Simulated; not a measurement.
**Mg2Ge: energy against strain**

Mg2Ge (antifluorite, Fm-3m, 22.064 Å³/atom at rest, cube axes along x, y and z) under a strain ε along a cube axis (axis z), the other axes held. PBE in a plane-wave DFT program (PAW, default set), 420 eV, 9×9×9 Γ-centred mesh, Fermi-Dirac smearing 0.05 eV; ions are relaxed within the symmetry of each cell.

Here s stands for strain and y for E less E0.

```csv
strain (%),E less E0 (meV/atom)
-1.50,1.71
-1.00,0.76
-0.50,0.19
0.00,0.00
0.50,0.18
1.00,0.73
1.50,1.63
3.00,?
```

Taking a parabola for y over the 7 complete rows: Least squares gives y = 0.000 - 0.0221·s + 0.7424·s². Residuals (row less fit): 0.006, -0.004, -0.007, 0.000, 0.005, 0.010, -0.007; standard error 0.008 (degrees of freedom: 4). Twice the quadratic coefficient over the volume, 2 × 0.7424 meV × 10⁴ × 0.1602 / 22.064 Å³, is the elastic constant C11 = 108 ± 0.5 GPa.

Problem. Predict the withheld y at s = 3.00 from the fit, and compare with the calculation.

Solution. y = 0.000 - 0.0221 × 3.0 + 0.7424 × 3.0² = 6.615 meV/atom. The calculation gives 6.38 meV/atom, 0.235 meV/atom below the prediction (3.7 % of the calculated value). The row lies outside the fitted rows, so this is an extrapolation. From the scatter of the fitted rows alone, a prediction at this place has a standard error of 0.032 meV/atom, so the miss is 7.3 times that.

One order more, fitted to all 13 runs of the series, follows each within 0.01, so the miss is the next term of a smooth law. Rows are the converged runs of the series near zero and its far end; series whose fitted rows scatter by over a few per cent of the range, as at a crossing or softening among them, aren't shown in this form. Most that stay on the fit to the last digits aren't either.
